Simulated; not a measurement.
# Zone-centre phonon calculation of Mg (P6_3/mmc, 2 atoms in the cell) at several settings

```
Mg
1.0
    3.16124     0.00000     0.00000
   -1.58062     2.73771     0.00000
    0.00000     0.00000     5.12372
Mg
2
Direct
  0.33333   0.66667   0.25000
  0.66667   0.33333   0.75000
```

Base: the program with PBE, harder PAW files (source: dft). Its settings: basis.ecutwfc = 45.6 Ry; kpoints.mp_grid.grid = 16 16 9; hamiltonian.xc = pbe; hamiltonian.pseudopotentials = {kind: paw, source: dft}; scf.occupations.method = fermi_dirac; scf.occupations.width = 0.0073 Ry. Starting volume 22.17 Å³ per atom.

Each line gives the change from the base single point and the result:

- phonons.method: default → dfpt: zone-centre frequencies (cm⁻¹; negative means imaginary) 0, 0, 0, 130, 130, 263.
- scf.convergence.dr2_threshold: default (1e-07 eV in the single point, 1e-11 eV in the phonon run above) → 0.0001 eV; phonons.method: default → dfpt: zone-centre frequencies (cm⁻¹; negative means imaginary) 0, 0, 0, 130, 130, 263.

The starting cell comes from a database of computed structures (which also holds hypothetical and non-ambient phases and stackings), without a prior relaxation at this level. Its lattice was rescaled by a random factor within 2.5 % of one.

Frequencies belong to this unrelaxed cell.

Left out of this page: 1 run of the series outside the window shown, repeating another row's setting, or not comparable.

Keys are those of the program.
